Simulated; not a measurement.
A 65-atom cell of C interstitial in Al3Ti (I4/mmm), charge 0, off equilibrium (a step of a relaxation). Calculation: PBE, PAW (plane waves to 420 eV). 3×3×4 shifted k-points, no spin polarisation. The relaxation began from host sites. No random moves were made, so the site's symmetry is held. Other starts of this defect can end lower.

```
65
Lattice="7.692 7.692 0.000 -7.692 7.692 0.000 0.000 0.000 8.621" Properties=species:S:1:pos:R:3 pbc="T T T"
Ti     0.000     0.000    -0.110
Ti    -1.967     1.967     4.285
Ti     1.967     1.967     4.285
Ti     0.000     3.828    -0.013
Al     0.000     0.000     4.373
Al    -1.943     1.943     0.041
Al     0.000     1.935     2.174
Al     0.000     2.039     6.484
Al    -1.921     3.844     2.151
Al    -1.942     3.851     6.462
Al     1.943     1.943     0.041
Al     0.000     3.845     4.293
Al     1.921     3.844     2.151
Al     1.942     3.851     6.462
Al     0.000     5.777     2.141
Al     0.000     5.762     6.463
Ti    -3.846     3.846    -0.005
Ti    -5.725     5.725     4.285
Ti    -1.925     5.767     4.301
Ti    -3.864     7.692    -0.013
Al    -3.846     3.846     4.300
Al    -5.749     5.749     0.041
Al    -3.848     5.771     2.151
Al    -3.840     5.750     6.462
Al    -5.757     7.692     2.174
Al    -5.652     7.692     6.484
Al    -1.922     5.770     0.002
Al    -3.846     7.692     4.293
Al    -1.915     7.692     2.141
Al    -1.930     7.692     6.463
Al    -3.848     9.613     2.151
Al    -3.840     9.633     6.462
Ti     3.846     3.846    -0.005
Ti     1.925     5.767     4.301
Ti     5.725     5.725     4.285
Ti     3.864     7.692    -0.013
Al     3.846     3.846     4.300
Al     1.922     5.770     0.002
Al     3.848     5.771     2.151
Al     3.840     5.750     6.462
Al     1.915     7.692     2.141
Al     1.930     7.692     6.463
Al     5.749     5.749     0.041
Al     3.846     7.692     4.293
Al     5.757     7.692     2.174
Al     5.652     7.692     6.484
Al     3.848     9.613     2.151
Al     3.840     9.633     6.462
Ti     0.000     7.692    -0.009
Ti    -1.925     9.617     4.301
Ti     1.925     9.617     4.301
Ti     0.000    11.555    -0.013
Al     0.000     7.692     4.308
Al    -1.922     9.613     0.002
Al     0.000     9.606     2.141
Al     0.000     9.621     6.463
Al    -1.921    11.539     2.151
Al    -1.942    11.532     6.462
Al     1.922     9.613     0.002
Al     0.000    11.538     4.293
Al     1.921    11.539     2.151
Al     1.942    11.532     6.462
Al     0.000    13.449     2.174
Al     0.000    13.344     6.484
C      0.000     0.000     6.424
```

Task: Which atoms (counted from 1) feel the largest forces, and how much energy is released by the end of this relaxation?

Result: 
```csv
atom,Fx,Fy,Fz,size (eV/Å)
C65,0.00,0.00,0.77,0.77
Ti1,0.00,0.00,0.25,0.25
```
Relaxation lowers the energy by 0.11 eV.
